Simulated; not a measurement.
## Lattice constant a of rock-salt alkali halides: PBEsol against PBE

unnamed code (plane waves, PAW); cells keep the symmetry of their structure type. The program is a plane-wave DFT code; potentials: the later of its two PAW sets. Static lattice, each level relaxed to under 0.1 GPa.

Here x stands for PBE a and y for PBEsol less PBE.

```
solid  PBE a (Å)  PBEsol less PBE (Å)
-----  ---------  -------------------
NaF        4.701               -0.072
KF         5.421               -0.114
NaCl       5.696               -0.094
KBr        6.706                    ?
RbBr       7.018               -0.174
KI         7.182               -0.175
```

Fit y of the 5 rows that show it with a straight line. With u = x - 6.0, the rows have u = -1.2990, -0.5790, -0.3040, 1.0180, 1.1820. Means: u 0.0036000, y -0.1258. About the means, the sum of products is -0.19361 and the sum of squares of u is 4.5484; the slope is their ratio. Least squares gives y = -0.1256 - 0.04257·u. Residuals (row less fit): -0.0017, -0.0130, 0.0187, -0.0051, 0.0009; standard error 0.0135 (degrees of freedom: 3). The slope is -0.0426 with a standard error of 0.0063.

Problem. Estimate the missing y (x = 6.706); what did the run itself give?

Solution. u = 0.7060, so y = -0.1256 - 0.04257 × 0.7060 = -0.1557 Å. The calculation gives -0.155 Å, 0.0007 Å above the prediction (0.7 % of the range of y in the table). The row lies between fitted rows. From the scatter of the fitted rows alone, a prediction at this place has a standard error of 0.0155 Å, so the miss is 0.0 times that.

The rows are a random draw from the solids of this series computed here; series whose standard error about the line passes 12 to 30 % of the range of y, or with no trend, aren't shown in this form.
